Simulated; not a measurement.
## A computed series for WC: response to strain

The reference is WC (space group P-6m2, No. 187; relaxed with 0.1 eV smearing).

```
WC
1.0
    2.88431     0.00000     0.00000
   -1.44215     2.49788     0.00000
    0.00000     0.00000     2.81153
W C
1 1
Direct
  0.00000   0.00000   0.00000
  0.33333   0.66667   0.50000
```

Cartesian axes are those of the cell as printed.

Strains are applied to the cell and any free atomic positions relax; under biaxial strain the out-of-plane vector relaxes too.

Calculations: Kohn–Sham DFT with the LDA functional, run with PAW and 420 eV plane waves, scalar-relativistic without spin-orbit coupling.

Candidates:
(a) biaxial strain −1.00 %, plane normal [001], relaxed out of plane
(b) biaxial strain +0.50 %, plane normal [001], relaxed out of plane
(c) biaxial strain +2.00 %, plane normal [001], relaxed out of plane

Notes on the quantities. in-plane stress: mean in-plane stress (compression positive).

**Question.** Order them by in-plane stress, lowest first.

**Answer.** (c) biaxial strain +2.00 %, plane normal [001], relaxed out of plane (-17.2 GPa), (b) biaxial strain +0.50 %, plane normal [001], relaxed out of plane (-4.6 GPa), (a) biaxial strain −1.00 %, plane normal [001], relaxed out of plane (+9.8 GPa)

Whether these cells are dynamically stable was not tested. The final runs are not spin-polarised.
